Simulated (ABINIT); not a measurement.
## Variants of one calculation on LiTl (Pm-3m, 2 atoms in the cell)

```yaml
crystal:
  lattice:
    - [3.43978, 0.00000, 0.00000]
    - [0.00000, 3.43978, 0.00000]
    - [0.00000, 0.00000, 3.43978]
  atoms:
    - { symbol: Li, position: [0.00000, 0.00000, 0.00000] }
    - { symbol: Tl, position: [0.50000, 0.50000, 0.50000] }
```

Base run A: PBEsol, norm-conserving pseudopotentials (PseudoDojo nc-sr-04 PBEsol standard) in ABINIT, self-consistent single point.

Its settings: pseudos = [Li.upf, Tl.upf]; ecut = 1007 eV; occopt = 7; tsmear = 0.00183747 Ha; ngkpt = 13 13 13; nshiftk = 1; shiftk = 0 0 0; potentials = PseudoDojo nc-sr-04 PBEsol standard; nband = 13; kptopt = 1; nstep = 60; tolvrs = 1e-11.

The starting cell comes from a database of computed structures (which also holds hypothetical and non-ambient phases and stackings), without a prior relaxation at this level.

ΔF is the free energy per atom less that of run A. A dash stands where there is no value to compare (another energy zero or no entropy term, no result, no spin, no clean gap, or a mesh too coarse for one). Total energies depend on the potentials, the functional and any Hubbard or dispersion term, so they are compared only between runs that share all of them.

Runs:
- B: tsmear: 0.00183747 Ha → 0.00110248 Ha; ngkpt: 13 13 13 → 15 15 15
- C: ngkpt: 13 13 13 → 8 8 8; shiftk: 0 0 0 → 0.5 0.5 0.5
- D: tsmear: 0.00183747 Ha → 0.00091873 Ha
- E: tsmear: 0.00183747 Ha → 0.00367493 Ha
- F: lattice scaled by 1.03; ecut: 1007 eV → 599 eV
- G: potentials: PseudoDojo nc-sr-04 PBEsol standard → PseudoDojo nc-fr-04 PBEsol standard
- H: iscf: default → 17
- I: pseudos: [Li.upf, Tl.upf] → [Li.GGA_PBE-JTH.xml, Tl.GGA_PBE-JTH.xml]; ecut: 1007 eV → 544 eV; potentials: PseudoDojo nc-sr-04 PBEsol standard → JTH v2.0 PBE PAW; pawecutdg: default → 1088 eV; pawxcdev: default → 0; ixc: default → -116133
- J: nline: default → 1

```
run  ΔF (meV/atom)  pressure (GPa)  k-points
---  -------------  --------------  --------
A             0.00           -0.76        84
B              5.3           -0.60       120
C             -4.8           -1.03        20
D             0.20           -0.76        84
E            -0.78           -0.74        84
F            298.6          -14.95        84
G                –           -0.91        84
H             0.00           -0.76        84
I                –           -1.35        84
J             0.00           -0.76        84
```

Run G against A: The pressure goes from -0.76 to -0.91 GPa. Spin–orbit coupling is off in both runs (nspinor = 1), so this is a change of potential files, not the effect of the coupling.

Run F against A: The free energy goes up by 299 meV/atom and the pressure goes from -0.76 to -14.95 GPa. Most of both changes is an artefact of the cutoff, which is too low for these potentials at 599 eV (incomplete basis and Pulay stress), and not the response to the stretched lattice.

Run B against A: The free energy rises by 5.3 meV/atom and the pressure goes from -0.76 to -0.60 GPa.
